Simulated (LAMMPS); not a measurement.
LAMMPS 22 Jul 2025, classical MD, Born-Mayer-Huggins in the Tosi-Fumi form: NaCl, 21952 atoms.

```text
units metal
atom_style charge
read_data unit.data
replicate 14 14 14
pair_style born/coul/long 10.0
pair_coeff 1 1 0.2637 0.317 2.340 1.048553 -0.49935
pair_coeff 1 2 0.21096 0.317 2.755 6.99055303 -8.6757
pair_coeff 2 2 0.158221 0.317 3.170 72.40215 -145.427161
kspace_style pppm 0.0001
velocity all create 1800 4928 dist gaussian loop geom
fix 1 all nve
fix 2 all langevin 900 900 0.08 9876 zero yes
timestep 0.002
thermo 100
run 300
reset_timestep 0
write_restart start.rst
```

```text
read_restart start.rst
pair_style born/coul/long 10.0
pair_coeff 1 1 0.2637 0.317 2.340 1.048553 -0.49935
pair_coeff 1 2 0.21096 0.317 2.755 6.99055303 -8.6757
pair_coeff 2 2 0.158221 0.317 3.170 72.40215 -145.427161
kspace_style pppm 0.0001
neighbor 2.0 bin
neigh_modify every 1 delay 0 check yes
fix 1 all nve
timestep 0.002
thermo_style custom step temp pe etotal press
thermo_modify format float %.10g
thermo 100
group probe id 1:48
dump probe probe custom 1000000 forces.txt id fx fy fz
dump_modify probe sort id format float %.8g
run 400
```

```bash
# ahead of the timed run: OMP_NUM_THREADS=1 mpirun -np 48 lmp -in in.warm -log none -nocite
OMP_NUM_THREADS=32 mpirun -np 1 lmp -sf omp -pk omp 32 -in in.lmp -log log.lammps -nocite
```

Machine: one whole node, Arm Neoverse V2, 96 cores on 1 socket, no SMT, 1 L3 cache group.

On 1 rank × 32 threads this takes 4.6 s. Wall times, medians of two to five repeats, each run alone on the node (launch to exit). Unless noted, each process is bound to its own block of adjacent cores. Build: PyPI wheel: MPICH, OPENMP and OPT packages. Other compilers and libraries give other times. Scratch files lie in a memory file system. A preparatory run goes ahead and isn't timed.

### Question
Speed this job up; the result has to stay within 1.0 meV/atom in energy, 10 meV/Å in forces on 48 atoms, 0.20 meV an atom in drift of the total energy. Keep to 32 cores.

### Answer
This is not unique; one that fits is going from 1 rank × 32 threads, suffix = omp to 32 ranks, suffix = none (plain styles) (default), the fastest among the values tried that keep the result.

```diff
-OMP_NUM_THREADS=32 mpirun -np 1 lmp -sf omp -pk omp 32 -in in.lmp -log log.lammps -nocite
+OMP_NUM_THREADS=1 mpirun -np 32 lmp -in in.lmp -log log.lammps -nocite
```

Time: 4.6 s to 1.3 s (3.7× as fast). The largest move is in long-range solver (Kspace): 3.5 s to 0.35 s. What the program resolved moves too: grid of ranks from 1 by 1 by 1 to 2 by 4 by 4. These two results differ by: energy 0.0022 meV/atom, forces on 48 atoms 0.0014 meV/Å, drift of the total energy under 0.001 meV an atom. Others tried: 32 ranks, suffix = omp (1.4 s); 16 ranks × 2 threads, suffix = omp (1.5 s); 8 ranks × 4 threads, suffix = omp (1.8 s); 4 ranks × 8 threads, suffix = omp (2.3 s).
